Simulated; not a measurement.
```yaml
crystal:
  lattice:
    - [3.12246, 0.00000, 0.00000]
    - [-1.56123, 2.70413, 0.00000]
    - [0.00000, 0.00000, 25.24632]
  atoms:
    - { symbol: Al, position: [0.00000, 0.00000, 0.99950] }
    - { symbol: N, position: [0.00000, 0.00000, 0.07501] }
    - { symbol: Al, position: [0.66667, 0.33333, 0.09914] }
    - { symbol: N, position: [0.66667, 0.33333, 0.17512] }
    - { symbol: Al, position: [0.33333, 0.66667, 0.19968] }
    - { symbol: N, position: [0.33333, 0.66667, 0.27563] }
    - { symbol: Al, position: [0.00000, 0.00000, 0.30017] }
    - { symbol: N, position: [0.00000, 0.00000, 0.37569] }
    - { symbol: Al, position: [0.33333, 0.66667, 0.39981] }
    - { symbol: N, position: [0.33333, 0.66667, 0.47578] }
    - { symbol: Al, position: [0.66667, 0.33333, 0.50033] }
    - { symbol: N, position: [0.66667, 0.33333, 0.57584] }
    - { symbol: Al, position: [0.33333, 0.66667, 0.59997] }
    - { symbol: N, position: [0.33333, 0.66667, 0.67549] }
    - { symbol: Al, position: [0.66667, 0.33333, 0.69964] }
    - { symbol: N, position: [0.66667, 0.33333, 0.77516] }
    - { symbol: Al, position: [0.33333, 0.66667, 0.79930] }
    - { symbol: N, position: [0.33333, 0.66667, 0.87483] }
    - { symbol: Al, position: [0.66667, 0.33333, 0.89897] }
    - { symbol: N, position: [0.66667, 0.33333, 0.97494] }
```

These are PBE (plane waves to 420 eV, PAW) values and carry that method's errors. No spin–orbit coupling; PBE gaps are too small against experiment. Its k-point mesh 9×9×2, Fermi–Dirac width 0.01 eV.

Task: Which polytype is this, and how does it compare with the cubic form?

Result: AlN 10H (hcchchhhhc), stacking ACBABCBCBC, hexagonality 60 %, space group P3m1 (a stacking that need not occur in nature); -12.2 meV/atom against 3C, layer spacing over a = 0.8085 (ideal 0.8165).
